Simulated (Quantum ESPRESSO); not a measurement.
Variants of one calculation on ZrB6 (Pm-3m, 7 atoms in the cell)

```
CELL_PARAMETERS angstrom
      4.06445     0.00000     0.00000
      0.00000     4.06445     0.00000
      0.00000     0.00000     4.06445
ATOMIC_POSITIONS crystal
  Zr 0.00000 0.00000 0.00000
  B  0.19761 0.50000 0.50000
  B  0.80239 0.50000 0.50000
  B  0.50000 0.19761 0.50000
  B  0.50000 0.80239 0.50000
  B  0.50000 0.50000 0.19761
  B  0.50000 0.50000 0.80239
```

Base run A: Quantum ESPRESSO with LDA (PW92), PseudoDojo standard norm-conserving (LDA) pseudopotentials, self-consistent single point.

Its settings: ecutwfc = 80 Ry; occupations = smearing; smearing = fermi-dirac; degauss = 0.0073499 Ry; potentials = {Zr: Zr.upf, B: B.upf}; K_POINTS = automatic 7 7 7 0 0 0; conv_thr = 1e-10 Ry.

The starting cell comes from a database of computed structures (which also holds hypothetical and non-ambient phases and stackings), without a prior relaxation at this level. Its lattice was rescaled by a random factor within 2.5 % of one. In the base run, with a pressure of about -9 GPa the cell is away from its equilibrium volume at this level.

ΔF is the free energy per atom less that of run A. 

Run A gave: pressure (GPa) -8.97; largest force (eV/Å) 0.153; k-points 20; valence electrons 30.

Runs:
- B: 1 x 2 x 1 supercell, mesh divided and rounded up; K_POINTS: automatic 7 7 7 0 0 0 → automatic 7 4 7 0 0 0
- C: K_POINTS: automatic 7 7 7 0 0 0 → automatic 13 13 13 0 0 0
- D: degauss: 0.0073499 Ry → 0.002205 Ry; K_POINTS: automatic 7 7 7 0 0 0 → automatic 8 8 8 0 0 0
- E: conv_thr: 1e-10 Ry → 0.0073 Ry
- F: K_POINTS: automatic 7 7 7 0 0 0 → automatic 4 4 4 1 1 1
- G: lattice scaled by 1.03
- H: diago_david_ndim: default → 4
- I: mixing_ndim: default → 6
- J: conv_thr: 1e-10 Ry → 1e-11 Ry

### Question
What does run E change against A?

### Answer
The free energy goes up by 6.9 meV/atom, the pressure goes from -8.97 to -13.38 GPa and the largest force goes from 0.153 to 0.217 eV/Å.

### Question
What does run C change against A?

### Answer
The free energy hardly moves (within 1 meV/atom), the pressure moves little (-8.97 to -9.03 GPa) and the largest force goes from 0.153 to 0.144 eV/Å.

```csv
run,ΔF (meV/atom),pressure (GPa),largest force (eV/Å),k-points,valence electrons
A,0.00,-8.97,0.153,20,30
B,0.16,-8.99,0.168,30,60
C,-0.23,-9.03,0.144,84,30
D,5.0,-9.23,0.142,35,30
E,6.9,-13.38,0.217,20,30
F,10.0,-8.45,0.239,4,30
G,85.3,-21.00,0.421,20,30
H,0.00,-8.97,0.153,20,30
I,0.00,-8.97,0.153,20,30
J,0.00,-8.97,0.153,20,30
```
